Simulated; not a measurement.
Consider Sc in the hcp (Mg type) structure (space group P6_3/mmc, No. 194; relaxed with 0.1 eV smearing).

```
Sc
1.0
    3.27535     0.00000     0.00000
   -1.63768     2.83654     0.00000
    0.00000     0.00000     5.10512
Sc
2
Direct
  0.66667   0.33333   0.25000
  0.33333   0.66667   0.75000
```

Method: Kohn–Sham DFT with the PBEsol functional, run with PAW and 420 eV plane waves, no SOC.

Before the change:

The pressure is 0.0 GPa.

Modification: the cell is scaled by 0.9950 in all directions; the atoms relax in the strained cell.

### Question
What does the calculation give for the energy relative to the base after the change?

### Answer
The energy goes up by 1.0 meV/atom.

### Question
What happens to the pressure?

### Answer
The pressure (mean of the normal stresses, compression positive) goes from zero to 0.9 GPa.

Stability against distortions was not tested. The final runs are not spin-polarised.
